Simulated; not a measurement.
Cell of (GaP)6/(CdO)4 wurtzite (10-10) superlattice on GaP (GaP and CdO held in this type, which need not be the stable form), relaxed at this level with a, b, angles of the cell held:

```xyz
40
Lattice="3.8820 0.0000 0.0000 0.0000 6.3958 0.0000 0.0000 0.0000 31.6081" Properties=species:S:1:pos:R:3 pbc="T T T"
Ga     0.0000    -0.1717    -0.2378
P      0.0000     2.2009    -0.0830
Ga     1.9410     2.9841     1.0059
P      1.9410     5.3761     0.8748
Ga     1.9410    -0.2003     3.1310
P      1.9410     2.1866     3.2404
Ga     0.0000     2.9965     4.3395
P      0.0000     5.3876     4.2661
Ga     0.0000    -0.1993     6.5115
P      0.0000     2.1919     6.5762
Ga     1.9410     2.9990     7.6924
P      1.9410     5.3905     7.6379
Ga     1.9410    -0.1989     9.8785
P      1.9410     2.1926     9.9330
Ga     0.0000     2.9985    11.0593
P      0.0000     5.3898    10.9946
Ga     0.0000    -0.2013    13.2313
P      0.0000     2.1897    13.3047
Ga     1.9410     2.9975    14.4398
P      1.9410     5.3845    14.3304
Ga     1.9410    -0.2138    16.5649
P      1.9410     2.1782    16.6961
Ga     0.0000     3.0262    17.8087
P      0.0000     5.3988    17.6538
Cd     0.0000     0.2354    19.8864
O      0.0000     2.5927    19.6822
Cd     1.9410     3.5782    20.6028
O      1.9410     5.8423    20.7762
Cd     1.9410     0.3976    22.8015
O      1.9410     2.7146    22.6644
Cd     0.0000     3.6092    23.5119
O      0.0000     5.9150    23.6015
Cd     0.0000     0.4113    25.6670
O      0.0000     2.7171    25.5775
Cd     1.9410     3.5955    26.3774
O      1.9410     5.9125    26.5145
Cd     1.9410     0.3803    28.5761
O      1.9410     2.6444    28.4027
Cd     0.0000     3.4333    29.2925
O      0.0000     5.7906    29.4967
```

Method: PBE (plane waves to 420 eV, PAW). Scalar-relativistic, without spin–orbit coupling. Its k-point mesh 8×5×1, Fermi–Dirac width 0.01 eV.

### Question
Give the plane-averaged electrostatic potential energy of an electron along the normal (the smooth PAW potential), about its mean over the cell.

### Answer
```
z (Å)   V (eV)
------  ------
0.000    -3.68
0.293    -4.35
0.732    -3.77
1.024    -2.73
1.463     1.15
1.756     3.85
2.049     4.97
2.488     2.81
2.780    -0.26
3.219    -3.35
3.512    -3.95
3.951    -3.96
4.244    -3.43
4.536    -1.93
4.975     2.52
5.268     4.63
5.707     3.92
6.000     1.10
6.292    -1.84
6.731    -3.69
7.024    -4.03
7.463    -3.70
7.756    -2.90
8.195     0.92
8.487     3.81
8.780     4.92
9.219     2.62
9.512    -0.55
9.951    -3.41
10.243   -3.87
10.536   -4.03
10.975   -3.43
11.268   -1.93
11.707    2.56
11.999    4.65
12.438    3.89
12.731    1.07
13.024   -1.85
13.463   -3.70
13.755   -4.14
14.194   -3.72
14.487   -2.75
14.780   -0.37
15.219    3.92
15.511    4.97
15.950    2.74
16.243   -0.28
16.682   -3.33
16.975   -4.11
17.267   -4.37
17.706   -3.26
17.999   -1.44
18.438    2.84
18.731    4.63
19.023    4.29
19.462    0.56
19.755   -1.41
20.194   -1.99
20.487   -2.11
20.926   -0.25
21.218    2.37
21.511    4.86
21.950    4.70
22.243    2.18
22.682   -1.42
22.974   -2.32
23.267   -2.46
23.706   -0.92
23.999    1.66
24.438    5.00
24.730    5.04
25.169    1.76
25.462   -0.83
25.755   -2.24
26.194   -2.34
26.486   -1.48
26.925    2.08
27.218    4.64
27.511    5.32
27.950    2.48
28.242   -0.16
28.681   -2.11
28.974   -1.99
29.413   -1.46
29.706    0.47
29.998    3.03
30.437    4.66
30.730    2.93
31.169   -1.35
31.462   -3.22
```
